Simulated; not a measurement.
The reference is Mo in the bcc (W type) structure (space group Im-3m, No. 229; a = 3.161 Å; relaxed with 0.1 eV smearing). Axes: x, y, z lie along the cube axes.

Calculations: PBE/PAW, spin-orbit coupling left out.

For the base:

The shortest interatomic distance is 273.8 pm.

Now apply this change: uniaxial strain ε_zz = −2.00 %, all other strain components held at zero, atoms relaxed at fixed cell.

**Question.** Predict the new stress.

**Answer.** The stress (xx, yy, zz, yz, xz, xy; compression positive) amounts to (3.4, 3.4, 9.8, 0.0, 0.0, 0.0) GPa.

**Question.** What happens to the energy relative to the base?

**Answer.** The energy increases by 9.4 meV/atom.

**Question.** Estimate the effect on the shortest interatomic distance.

**Answer.** The shortest interatomic distance falls by 1.8 pm, from 273.8 pm to 272.0 pm.

Stability against distortions was not tested. The final runs are not spin-polarised.
